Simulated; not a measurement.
Cl on the 1x1 (0001) surface of hexagonal WC (cut with top plane W), one in a 1x1 cell, energies for each (7.4 Å²). Energies are against ½ Cl2(g), without zero-point or thermal terms; each row is named by its start.

Host crystal: hexagonal WC, a metal or without a clear band gap (PBE).

Level of theory: PBE (plane waves to 420 eV, PAW).

Task: Which site binds most strongly?
A. over C at depth 1.4 Å
B. top W
C. hollow W-W-W

Result: C, hollow W-W-W. Adsorption energies: hollow W-W-W -1.58 eV; over C at depth 1.4 Å -1.48 eV; top W -1.21 eV.
